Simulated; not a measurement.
# CdGeAs2: strain along the normal

CdGeAs2 (chalcopyrite, I-42d, 24.962 Å³/atom and stress up to 0.01 GPa in the relaxed cell, c along z) under an equal strain ε in the (001) plane with the normal axis free, as in a coherent film. PBEsol in a plane-wave DFT program (PAW, default set), 420 eV, 8×8×8 Γ-centred mesh, Fermi-Dirac smearing 0.05 eV; ions are relaxed, or left where forces stay under 0.02 eV/Å, within the symmetry of each cell.

Here s stands for strain and y for normal strain.

| strain (%) | normal strain (%) |
|---|---|
| -1.50 | 1.79 |
| -0.75 | 0.90 |
| 0.00 | 0.00 |
| 0.75 | -0.91 |
| 1.50 | -1.85 |
| 3.00 | ? |

### Question
Fit y against s with a straight line, and predict the withheld value at s = 3.00.

### Answer
Means: s 0, y -0.014. About the means, the sum of products is -6.8175 and the sum of squares of s is 5.6250; the slope is their ratio. Least squares gives y = -0.014 - 1.2120·s. Residuals (row less fit): -0.014, 0.005, 0.014, 0.013, -0.018; standard error 0.017 (degrees of freedom: 3). The slope, -1.212 ± 0.007, is the elastic response of the normal axis, −2C13/C33. At the withheld row, y = -0.014 - 1.2120 × 3.00 = -3.650%. The calculation gives -3.77%, 0.120% below the prediction (2.2 % of the range of y in the table). The row lies outside the fitted rows, so this is an extrapolation. From the scatter of the fitted rows alone, a prediction at this place has a standard error of 0.029%, so the miss is 4.1 times that.

A polynomial of degree 2 through the 8 other runs of the series gives -3.75 there, so most of the miss is curvature that the fit leaves out. Rows are the converged runs of the series near zero and its far end; series whose fitted rows scatter by over a few per cent of the range, as at a crossing or softening among them, aren't shown in this form, nor equations of state whose B0' disagrees with the runs' pressures. Most that stay on the fit to the last digits aren't either.
